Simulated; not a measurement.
```yaml
crystal:
  lattice:
    - [7.92488, 0.00000, 0.00000]
    - [-3.96244, 6.86314, 0.00000]
    - [0.00000, 0.00000, 4.68407]
  atoms:
    - { symbol: La, position: [0.66667, 0.33333, 0.75000] }
    - { symbol: La, position: [0.33333, 0.66667, 0.25000] }
    - { symbol: Br, position: [0.60820, 0.69380, 0.75000] }
    - { symbol: Br, position: [0.39180, 0.30620, 0.25000] }
    - { symbol: Br, position: [0.91440, 0.60820, 0.25000] }
    - { symbol: Br, position: [0.08560, 0.39180, 0.75000] }
    - { symbol: Br, position: [0.30620, 0.91440, 0.75000] }
    - { symbol: Br, position: [0.69380, 0.08560, 0.25000] }
```

No spin polarisation.

Method: PBEsol/PAW, without spin-orbit coupling. Settings: 5×5×8 k-points, 0.05 eV Fermi–Dirac smearing.

Problem. What is the computed pressure (mean of the normal stresses, compression positive)?

Solution. -1.70 GPa.

Problem. Estimate the space group.

Solution. P6_3/m (No. 176).

The cells carry an imposed strain or load. No phonon test of stability was made. The cell was made from LaBr₃ (space group P6_3/m, No. 176) by this change: uniaxial strain ε_zz = +5.26 %.
